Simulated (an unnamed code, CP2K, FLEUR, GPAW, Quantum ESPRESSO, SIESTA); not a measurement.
# One structure in several programs: MgSbF₆ (R-3, 8 atoms in the cell)

Self-consistent single point, at a second geometry (lattice scaled by 0.98). First geometry:

```xyz
8
Lattice="2.7697 1.5991 4.7241 -2.7697 1.5991 4.7241 0.0000 -3.1982 4.7241" Properties=species:S:1:pos:R:3 pbc="T T T"
Mg     0.0000     0.0000     7.0861
Sb     0.0000     0.0000     0.0000
F      1.6281     0.3569     5.9236
F     -1.6281    -0.3569     8.2486
F     -1.1232     1.2315     5.9236
F      1.1232    -1.2315     8.2486
F     -0.5050    -1.5885     5.9236
F      0.5050     1.5885     8.2486
```

Shared settings, as the unnamed code writes them: kpoints.mp_grid.grid = 5 5 5; scf.occupations.method = gaussian; scf.occupations.width = 0.272 eV. Potentials and cutoffs stand in the table.

```csv
code,model,ΔF from the first geometry (meV/atom),pressure (GPa),largest force (eV/Å),cutoff
SIESTA,"GGA PBEsol, numerical atomic orbitals DZP, PseudoDojo PBEsol standard norm-conserving potentials (rewritten from UPF to PSML)",-15.9,0.36,0.673,grid 300 Ry
unnamed code,"PBEsol, PAW files made with PBE",-7.4,1.01,0.151,420 eV
GPAW,"PBEsol, GPAW PAW datasets PBEsol (made by gpaw-setup)",-10.2,–,0.045,900 eV
FLEUR,"PBEsol, all-electron FLAPW (FLEUR), scalar-relativistic valence",–,–,0.218,Kmax 4.2 1/bohr
Quantum ESPRESSO,"PBEsol, GBRV 1.5 ultrasoft (PBESOL) pseudopotentials",-5.7,1.33,0.227,40 Ry
CP2K,"PBEsol, GPW, DZVP-MOLOPT-SR-GTH basis, GTH-PBE potentials (GTH_POTENTIALS)",18.6,6.52,0.756,grid 1000 Ry
```

A dash marks a value that a program does not give, or that is left out as unsure.

On the unnamed code's run: spin-orbit coupling is off. No magnetic moments were set in any of the programs, although the cell holds an odd number of electrons. A spin-polarised state, which may lie lower, was not tried, so the values compare the programs on the non-magnetic state only.

The spread over the programs that give each value: ΔF from the first geometry within 34.5 meV/atom; pressure within 6.16 GPa; largest force within 0.711 eV/Å.

SIESTA and CP2K use small atom-centred bases, whose incompleteness enters pressures, forces and empty levels differently from a plane-wave cutoff. FLEUR treats all electrons, but the usual bases taken here (sphere radii, linearisation, local orbitals, empty states) were not tested for convergence, so the values are no reference for the others. The unnamed code's pressure is given at a fixed set of plane waves, as the other plane-wave codes print theirs; with its correction for the finite basis it is 1.39 GPa (the shift of 0.38 GPa shows how far the cutoff is from converged). The pressure of GPAW is left out: its cutoff lies under the one at which its stress was checked. In the pressure, CP2K (by 5.35) lies more than 1 GPa from the median of the plane-wave programs. In the force vectors, SIESTA (by 0.527), GPAW (by 0.150) and CP2K (by 0.606) lie more than 0.08 eV/Å from the median of the plane-wave programs.

The starting cell comes from a database of computed structures (which also holds hypothetical and non-ambient phases and stackings), without a prior relaxation at this level. Its lattice was rescaled by a random factor within 2.5 % of one. For this run, on top of that: lattice scaled by 0.98.

Keys are those of the unnamed code.
